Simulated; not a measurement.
Electronic density of states of amorphous germanium telluride (Ge$_{10}$Te$_{40}$), density 6.42 g/cm³, on a 2×2×2 Γ-centred mesh with a Gaussian width of 0.1 eV; energies count from the Fermi level. Cell and mesh are small, so fine structure isn't converged. Calculation: PBE-D3(BJ), scalar-relativistic without spin-orbit coupling, PAW (unnamed code default set, large-core Te) (plane waves to 420 eV). Sampling: a 2×2×2 Γ-centred mesh; Fermi-Dirac width 0.05 eV; no spin polarisation. The levels at the Fermi energy are partly filled. A closed spacing in one fast-quenched cell at PBE doesn't show the material to be a metal.

The cell was made by melting and quenching with the CHGNet potential and then relaxed with DFT. The hot cell started wider than the set density and was brought back towards it in steps. It is the lowest in DFT energy of 4 quenches. It is a model cell: composition and starting density were chosen by hand, and all elements were melted together. The geometry includes D3(BJ) dispersion. Its density started from a set value of 5.66 and ended at 6.42 g/cm³. Cooling (nominally 21 K/ps over its main leg) ran many orders faster than in experiment, which tends to leave more defects and strain. A cell of this size samples the disorder only roughly. Volume and shape were free in the relaxation. Stress components on the final sampling reach 0.9 GPa. On a 2×2×2 Γ-centred mesh force components of up to 0.32 eV/Å stay, since the relaxation ran on one k-point at (1/4, 1/4, 1/4).

(E - EF (eV), states/(eV atom)): (-12.00, 0.36); (-11.90, 0.39); (-11.80, 0.42); (-11.70, 0.47); (-11.60, 0.54); (-11.50, 0.52); (-11.40, 0.50); (-11.30, 0.50); (-11.20, 0.46); (-11.10, 0.47); (-11.00, 0.43); (-10.90, 0.43); (-10.80, 0.46); (-10.70, 0.43); (-10.60, 0.40); (-10.50, 0.36); (-10.40, 0.45); (-10.30, 0.55); (-10.20, 0.51); (-10.10, 0.41); (-10.00, 0.28); (-9.90, 0.32); (-9.80, 0.38); (-9.70, 0.38); (-9.60, 0.35); (-9.50, 0.27); (-9.40, 0.13); (-9.30, 0.02); (-9.20, 0.00); (-9.10, 0.00); (-9.00, 0.00); (-8.90, 0.00); (-8.80, 0.00); (-8.70, 0.00); (-8.60, 0.00); (-8.50, 0.01); (-8.40, 0.12); (-8.30, 0.27); (-8.20, 0.32); (-8.10, 0.38); (-8.00, 0.40); (-7.90, 0.33); (-7.80, 0.29); (-7.70, 0.38); (-7.60, 0.41); (-7.50, 0.25); (-7.40, 0.14); (-7.30, 0.18); (-7.20, 0.24); (-7.10, 0.21); (-7.00, 0.06); (-6.90, 0.00); (-6.80, 0.00); (-6.70, 0.00); (-6.60, 0.00); (-6.50, 0.00); (-6.40, 0.00); (-6.30, 0.00); (-6.20, 0.00); (-6.10, 0.00); (-6.00, 0.00); (-5.90, 0.00); (-5.80, 0.00); (-5.70, 0.03); (-5.60, 0.12); (-5.50, 0.23); (-5.40, 0.33); (-5.30, 0.45); (-5.20, 0.56); (-5.10, 0.59); (-5.00, 0.56); (-4.90, 0.54); (-4.80, 0.57); (-4.70, 0.64); (-4.60, 0.66); (-4.50, 0.68); (-4.40, 0.68); (-4.30, 0.67); (-4.20, 0.68); (-4.10, 0.68); (-4.00, 0.64); (-3.90, 0.56); (-3.80, 0.58); (-3.70, 0.66); (-3.60, 0.64); (-3.50, 0.64); (-3.40, 0.60); (-3.30, 0.67); (-3.20, 0.67); (-3.10, 0.69); (-3.00, 0.73); (-2.90, 0.71); (-2.80, 0.66); (-2.70, 0.67); (-2.60, 0.71); (-2.50, 0.71); (-2.40, 0.66); (-2.30, 0.69); (-2.20, 0.78); (-2.10, 0.76); (-2.00, 0.82); (-1.90, 0.78); (-1.80, 0.70); (-1.70, 0.68); (-1.60, 0.72); (-1.50, 0.73); (-1.40, 0.75); (-1.30, 0.78); (-1.20, 0.81); (-1.10, 0.77); (-1.00, 0.75); (-0.90, 0.74); (-0.80, 0.70); (-0.70, 0.71); (-0.60, 0.65); (-0.50, 0.60); (-0.40, 0.58); (-0.30, 0.54); (-0.20, 0.49); (-0.10, 0.41); (0.00, 0.33); (0.10, 0.23); (0.20, 0.27); (0.30, 0.40); (0.40, 0.51); (0.50, 0.47); (0.60, 0.42); (0.70, 0.44); (0.80, 0.47); (0.90, 0.51); (1.00, 0.60); (1.10, 0.63); (1.20, 0.60); (1.30, 0.63); (1.40, 0.70); (1.50, 0.69); (1.60, 0.67); (1.70, 0.70); (1.80, 0.70); (1.90, 0.71); (2.00, 0.69)
